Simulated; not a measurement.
SnO2: response to strain

The reference is SnO2 in the rutile structure (space group P4_2/mnm, No. 136; a = 4.7692 Å, c = 3.2120 Å). Axes: x, y, z lie along a, b, c of the conventional cell.

Strains are applied to the cell and any free atomic positions relax.

Calculations: PBEsol/PAW, spin-orbit coupling left out.

Notes on the quantities. energy relative to the base: free energy F.

```csv
uniaxial strain ε_xx (%),energy relative to the base (meV/atom)
0,0.0
0.6,0.3
1.2,1.2
1.8,2.7
2.4,?
3,7.5
```

Q: Fit ΔE = Aε² + Bε³ (ε in %) to the rows shown and predict the withheld row.

A: Least squares on the printed values gives A = 0.833 and B = -8.7e-17 meV/atom (largest residual 0.0 meV/atom); this predicts 4.8 meV/atom, and the run gives 4.8 meV/atom, in agreement.

No phonon test of stability was made.
